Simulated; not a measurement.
Several settings converged on NaAu₂ (Fd-3m, 6 atoms in the cell)

```
CELL_PARAMETERS angstrom
      0.00000     3.93288     3.93288
      3.93288     0.00000     3.93288
      3.93288     3.93288     0.00000
ATOMIC_POSITIONS crystal
  Na 0.75000 0.75000 0.75000
  Na 0.50000 0.50000 0.50000
  Au 0.12500 0.62500 0.12500
  Au 0.12500 0.12500 0.12500
  Au 0.62500 0.12500 0.12500
  Au 0.12500 0.12500 0.62500
```

Base method: LDA (PW92), default PAW files made with PBE (plane waves).

Base settings: basis.ecutwfc = 30.9 Ry; kpoints.mp_grid.grid = 7 7 7; hamiltonian.xc = lda; hamiltonian.pseudopotentials = {kind: paw} (the program's default PAW files); scf.occupations.method = fermi_dirac; scf.occupations.width = 0.0073 Ry.

Core times come from one kind of shared machine, to one figure; runs under 30 s give none.

**Zone-centre phonons against the cutoff**

In this ladder: phonons.method = dfpt.

The mesh stays at the base's, so the ladder's end is converged at best in this setting alone.

Frequencies are those of the unrelaxed cell, without the LO-TO term of polar crystals.

Only quantities that move along the ladder and can be compared are tabulated.

| basis.ecutwfc | highest zone-centre frequency (cm⁻¹) | lowest optical frequency (cm⁻¹) | core time / last (rough) |
|---|---|---|---|
| 15.4 Ry | 160.9 | 39.8 | 0.1 |
| 21.7 Ry | 196.1 | 62.7 | 0.2 |
| 30.9 Ry | 190.3 | 62.5 | 0.3 |
| 46.3 Ry | 190.2 | 62.5 | 1 |

Coarsest basis.ecutwfc that holds the highest zone-centre frequency within 5 cm⁻¹ of the last step, with all finer ones: 30.9 Ry, at about 0.3 of the last step's time; the step before is off by 5.9 cm⁻¹.

Coarsest basis.ecutwfc that holds the lowest optical frequency within 2 cm⁻¹ of the last step, with all finer ones: 21.7 Ry, at about 0.2 of the last step's time; the step before is off by 23 cm⁻¹.

**Zone-centre phonons against the mesh**

In this ladder: phonons.method = dfpt.

Frequencies are those of the unrelaxed cell, without the LO-TO term of polar crystals.

Only quantities that move along the ladder and can be compared are tabulated.

```tsv
kpoints.mp_grid.grid	highest zone-centre frequency (cm⁻¹)	lowest optical frequency (cm⁻¹)	core time / last (rough)
2 2 2	191.9	-31.4	–
3 3 3	191.1	55.4	–
4 4 4	190.5	64.0	0.07
6 6 6	190.2	62.6	0.2
9 9 9	190.2	62.0	1
```

Coarsest kpoints.mp_grid.grid that holds the highest zone-centre frequency within 1 cm⁻¹ of the last step, with all finer ones: 3 3 3; the step before is off by 1.6 cm⁻¹.

Coarsest kpoints.mp_grid.grid that holds the lowest optical frequency within 10 cm⁻¹ of the last step, with all finer ones: 3 3 3; the step before is off by 93 cm⁻¹.

**The force threshold of a relaxation**

On NaAu₂ (R3m, 6 atoms in the cell): one atom moved by 0.15 angstrom.

In this ladder: relax = atoms.

The mesh stays at the base's, so the ladder's end is converged at best in this setting alone.

Only quantities that move along the ladder and can be compared are tabulated.

```csv
relax.f_tol,free energy less the last step's (meV/atom),largest force left (eV/Å),relaxation steps,core time / last (rough)
0.2 eV/Å,2.66,0.2177,2,0.4
0.05 eV/Å,0.00,0.0059,3,0.8
0.02 eV/Å,0.00,0.0059,3,0.7
0.001 eV/Å,0.00,0.0003,4,1
```

Coarsest relax.f_tol that holds the free energy within 1 meV/atom of the last step, with all finer ones: 0.05 eV/Å; the step before is off by 2.7 meV/atom.

Coarsest relax.f_tol that holds the largest force left within 0.02 eV/Å of the last step, with all finer ones: 0.05 eV/Å; the step before is off by 0.22 eV/Å.

On the base run: the starting cell comes from a database of computed structures (which also holds hypothetical and non-ambient phases and stackings), without a prior relaxation at this level. Its lattice was rescaled by up to half a per cent. In the base run, with a pressure of about -5 GPa the cell is away from its equilibrium volume at this level.

Keys are those of the program.
